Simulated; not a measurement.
MgSe (P6₃mc, No. 186, 4 atoms in the cell; start mp-1018040; a measured phase of this formula has another space group) was calculated with r²SCAN+rVV10 (plane waves, PAW).

Run with plane-wave cutoff 560 eV, 12×12×6 k mesh (along the axes of the cell as run), Fermi–Dirac smearing 0.01 eV, scalar-relativistic PAW data made under PBE.

Cell (relaxed at this level):

```
CELL_PARAMETERS angstrom
      4.20853     0.00000     0.00000
     -2.10427     3.64470     0.00000
      0.00000     0.00000     6.79140
ATOMIC_POSITIONS crystal
  Mg 0.66667 0.33333 0.49813
  Mg 0.33333 0.66667 0.99813
  Se 0.66667 0.33333 0.87687
  Se 0.33333 0.66667 0.37687
```

Problem. Give the computed band gap.

Solution. 
* **band gap**: 3.33 eV (on the SCF k mesh)

Note: the relaxation could not lower the start's symmetry, so the cell can be a saddle point above a distorted one.

Spin–orbit coupling is not included.

The computed numbers hold no vibrational or temperature effects.

A start named mp-… is a Materials Project structure, which need not be a measured phase.
